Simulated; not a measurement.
# Harmonic thermodynamics of ZrO₂ (P4_2/nmc, relaxed from the tetragonal-ZrO2 type)

Per mole of formula units at the relaxed static volume; finite displacements on a 6×6×4 mesh, LDA functional, plane-wave PAW, k mesh 6×6×4; sums on an interpolated 12×12×8 mesh. Another polymorph of this substance is known too; which is more stable was not tested here. Dynamical quadrupoles are not included in the interpolation of the phonons between the solved wave vectors. Zero-point energy 20.18 kJ/mol.

```
T (K)  F_vib (kJ/mol)  S (J/mol/K)  C_V (J/mol/K)
-----  --------------  -----------  -------------
100             19.83         11.1           20.9
150             19.00         22.1           33.5
200                 ?            ?              ?
250             15.70         43.7           50.8
300             13.27         53.4           56.2
400              7.04         70.6           63.0
600             -9.92         97.5           69.0
800            -31.52        117.7           71.4
1000           -56.73        133.8           72.6
```

Question: Some entries are withheld; supply them.

Answer: 
- 200, F_vib (kJ/mol): 17.62
- 200, S (J/mol/K): 33.1
- 200, C_V (J/mol/K): 43.4

Whether this phase is the stable one at each condition was not tested.

The PAW data sets were generated under PBE and serve the other functionals too.
